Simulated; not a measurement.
## Lattice constant a of zinc-blende KCl (model structure) at several levels of theory

No measured value is used here.

```
level (code)         value (Å)
-------------------  ---------
LDA             6.779
PBE                 ?
PBEsol          6.953
PBE-D3(BJ)      6.965
PBE-D4              ?
rVV10           6.955
r²SCAN          7.014
HSE06           7.043
```

### Question
Complete the blanks.

### Answer

- PBE, value (Å): 7.069
- PBE-D4, value (Å): 6.990 (the run warned that a distance in the relaxed cell lies near a switch of the dispersion term, which can shift the lattice constant)

K meshes differ between the levels. The program's density-functional and Hartree–Fock values are scalar-relativistic unless marked +SOC, with PAW data made under PBE.

A model structure was made by putting elements into a prototype or built by hand; it is no filed structure, need not be a known phase, and can be a saddle point held by its symmetry.
